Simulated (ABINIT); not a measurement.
How a calculation on HfSO (P2_13, 12 atoms in the cell) responds to its settings

```cif
data_Hf4O4S4
_chemical_formula_sum 'Hf4 S4 O4'
_space_group_name_H-M_alt 'P213'
_space_group_IT_number 198
_space_group_name_Hall 'P 2ac 2ab 3'
_cell_length_a 5.65966
_cell_length_b 5.65966
_cell_length_c 5.65966
_cell_angle_alpha 90.000
_cell_angle_beta 90.000
_cell_angle_gamma 90.000
loop_
_atom_site_label
_atom_site_type_symbol
_atom_site_symmetry_multiplicity
_atom_site_Wyckoff_symbol
_atom_site_fract_x
_atom_site_fract_y
_atom_site_fract_z
_atom_site_occupancy
Hf1 Hf 4 a 0.32047 0.32047 0.32047 1
S1 S 4 a 0.58161 0.58161 0.58161 1
O1 O 4 a 0.90489 0.90489 0.90489 1
```

Base run A: PBEsol, norm-conserving pseudopotentials (PseudoDojo nc-sr-04 PBEsol standard) (ABINIT 10.0.3), self-consistent single point.

Its settings: pseudos = [Hf.upf, S.upf, O.upf]; ecut = 42 Ha; occopt = 1; ngkpt = 3 3 3; nshiftk = 1; shiftk = 0 0 0; potentials = PseudoDojo nc-sr-04 PBEsol standard; nband = 50; kptopt = 1; nstep = 50; tolvrs = 1e-10; diemac = 6.

The starting cell comes from a database of computed structures (which also holds hypothetical and non-ambient phases and stackings), without a prior relaxation at this level. Spin-orbit coupling is off. The runs stop on the residual of the potential (tolvrs), which does not test the empty bands, so the lowest empty level and with it the gap can be left unconverged.

ΔF is the free energy per atom less that of run A. A dash stands where there is no value to compare (another energy zero or no entropy term, no result, no spin, no clean gap, or a mesh too coarse for one). 

Run A gave: pressure (GPa) -2.25; largest force (eV/Å) 0.046; gap on the mesh (eV) 2.865; iterations 14; ending converged.

Runs:
- B: nline, nnsclo = 1, default
- C: nline, nnsclo = 2, default
- D: nline, nnsclo = 3, default
- E: nline, nnsclo = 6, default
- F: nline, nnsclo = 8, default
- G: nline, nnsclo = 12, default
- H: nline, nnsclo = default, 2
- I: nline, nnsclo = default, 3

Task: Which runs reach the base run's state, and which is quickest in iterations?

Result: Runs C, D, E, F, G, H, I ended on the same solution as A (within 1 meV/atom). Run B did not converge within 50 iterations. The fewest iterations to that state were 11 (I); the most were 28. An iteration does more work at a higher nline or nnsclo, so fewer iterations need not mean less time. The gaps spread from 2.859 to 2.980 eV on the same solution because the empty bands are not equally converged, not because the state differs.

```json
[
 {"run": "A", "ΔF (meV/atom)": "0.00", "pressure (GPa)": "-2.25", "largest force (eV/Å)": "0.046", "gap on the mesh (eV)": "2.865", "iterations": "14", "ending": "converged"},
 {"run": "B", "ΔF (meV/atom)": "–", "pressure (GPa)": "–", "largest force (eV/Å)": "–", "gap on the mesh (eV)": "–", "iterations": "50", "ending": "not converged"},
 {"run": "C", "ΔF (meV/atom)": "0.00", "pressure (GPa)": "-2.25", "largest force (eV/Å)": "0.046", "gap on the mesh (eV)": "2.980", "iterations": "28", "ending": "converged"},
 {"run": "D", "ΔF (meV/atom)": "0.00", "pressure (GPa)": "-2.25", "largest force (eV/Å)": "0.046", "gap on the mesh (eV)": "2.874", "iterations": "19", "ending": "converged"},
 {"run": "E", "ΔF (meV/atom)": "0.00", "pressure (GPa)": "-2.25", "largest force (eV/Å)": "0.046", "gap on the mesh (eV)": "2.859", "iterations": "12", "ending": "converged"},
 {"run": "F", "ΔF (meV/atom)": "0.00", "pressure (GPa)": "-2.25", "largest force (eV/Å)": "0.046", "gap on the mesh (eV)": "2.859", "iterations": "12", "ending": "converged"},
 {"run": "G", "ΔF (meV/atom)": "0.00", "pressure (GPa)": "-2.25", "largest force (eV/Å)": "0.046", "gap on the mesh (eV)": "2.859", "iterations": "12", "ending": "converged"},
 {"run": "H", "ΔF (meV/atom)": "0.00", "pressure (GPa)": "-2.25", "largest force (eV/Å)": "0.046", "gap on the mesh (eV)": "2.860", "iterations": "12", "ending": "converged"},
 {"run": "I", "ΔF (meV/atom)": "0.00", "pressure (GPa)": "-2.25", "largest force (eV/Å)": "0.046", "gap on the mesh (eV)": "2.859", "iterations": "11", "ending": "converged"}
]
```
